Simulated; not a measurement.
Band-edge transport in semiconductors and insulators: AlSb (F-43m) under several functionals (unnamed code with spin-orbit coupling). The PBE cell:

AlSb is taken in the cubic space group F-43m (No. 216), the zinc blende structure, Pearson symbol cF8. Lattice parameters: a = b = c = 6.225 Å, α = β = γ = 90.00°. Al on 4a sees 4 Sb at 2.695 Å (tetrahedral). Sb on 4c sees 4 Al at 2.695 Å (tetrahedral). (Neighbours: up to the widest gap in distance over summed covalent radii, below 1.35, at either atom; cation-cation and far metal-metal contacts left out.)
(The calculation used a cell of 2 atoms; values per cell refer to that cell.)

| Functional | cell relaxed with | volume (Å³/atom) | band gap | electron conductivity mass | hole conductivity mass | Seebeck coefficient, n-type 1e19 cm⁻³ |
|---|---|---|---|---|---|---|
| PBE | PBE | 30.15 | 1.03 eV | 0.23 mₑ | 0.41 mₑ | -337 μV/K |
| PBEsol | PBEsol | 29.18 | 0.93 eV | 0.36 mₑ | 0.39 mₑ | -327 μV/K |

For the band gap, PBE gives 1.03 eV and PBEsol 0.93 eV: PBE lies 11 % above.

Masses are for dilute carriers at 300 K, harmonic means over directions unless an axis is named. Seebeck coefficients are for the stated density at 300 K, with one relaxation time for all states and whether or not that doping can be reached.
